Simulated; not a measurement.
Here is the system:

```
CELL_PARAMETERS angstrom
      3.98200     0.00000     0.00000
      1.99100     3.44852     0.00000
      1.99100    -1.14951     0.82099
ATOMIC_POSITIONS crystal
  Fe 0.00000 0.00000 0.00000
```

Spin-polarised, with starting moments of sign Fe+.

The values are results of DFT with PBE, PAW potentials and a 420 eV plane-wave cutoff, no SOC, not measurements. Settings: 23×23×23 k-points, 0.05 eV Fermi–Dirac smearing.

Task: Predict the band gap, pressure and largest site moment.

Result: The band gap comes out as zero and the pressure (mean of the normal stresses, compression positive) comes out as 1.5 GPa. The largest site moment is 2.21 μB.

The magnetic state is the one reached from the starting moments; the real material's order can differ, and small cells can't hold many antiferromagnetic ones. The cells carry an imposed strain or load. Stability against distortions was not tested. The cell was made from Fe in the bcc (W type) structure (space group Im-3m, No. 229; ferromagnetic) by this change: biaxial strain −0.57 %, plane normal [111], relaxed out of plane.
